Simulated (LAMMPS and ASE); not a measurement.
Interatomic potentials scored against PBE on 5 thermal frames of Ge (diamond structure), 64 atoms, from DFT MD at 1010 K and 0 GPa (started from the crystal; by its diffusion the run was solid).

Reference: DFT, PBE, plane waves, the unnamed code's default PAW set, run with the unnamed code at one k-point, whose own sampling error enters the misses (most for metals); rms force 0.83 eV/Å, static pressure -0.4 GPa, which carries the basis error of a finite cutoff. Potentials ran in LAMMPS and ASE. The MPtrj networks were trained on PBE and PBE+U, and their training set holds relaxations of crystals, many of these compositions among them. Potentials trained on another functional, or fitted to measurement, also carry the gap between that and the reference.

- CHGNet 0.3.0: CHGNet 0.3.0, trained on MPtrj (PBE and PBE+U)
- SevenNet-0: SevenNet-0, trained on MPtrj
- SiCGe.tersoff-Si(D)-Ge: classical MD, LAMMPS pair style tersoff, file SiCGe.tersoff (SiCGe.tersoff-Si(D)-Ge)
- Ge.tersoff: classical MD, LAMMPS pair style tersoff, file Ge.tersoff
- SNAP Ge_Zuo_JPCA2020.quadratic.snap: classical MD, LAMMPS pair style snap, file Ge_Zuo_JPCA2020.quadratic.snap
- SevenNet-l3i5: SevenNet-l3i5, trained on MPtrj
- SNAP Ge_Zuo_JPCA2020.snap: classical MD, LAMMPS pair style snap, file Ge_Zuo_JPCA2020.snap
- CHGNet r2SCAN: CHGNet transfer-learned on r2SCAN data
- fitted Lennard-Jones: Lennard-Jones 12-6 pair potential, with sigma and epsilon fitted to these very forces

Task: Order CHGNet 0.3.0, SevenNet-0, SiCGe.tersoff-Si(D)-Ge, Ge.tersoff, SNAP Ge_Zuo_JPCA2020.quadratic.snap by force error, lowest first.

Result: SevenNet-0 (0.21 eV/Å), SNAP Ge_Zuo_JPCA2020.quadratic.snap (0.24 eV/Å), CHGNet 0.3.0 (0.37 eV/Å), SiCGe.tersoff-Si(D)-Ge (1.2 eV/Å), Ge.tersoff (1.3 eV/Å)
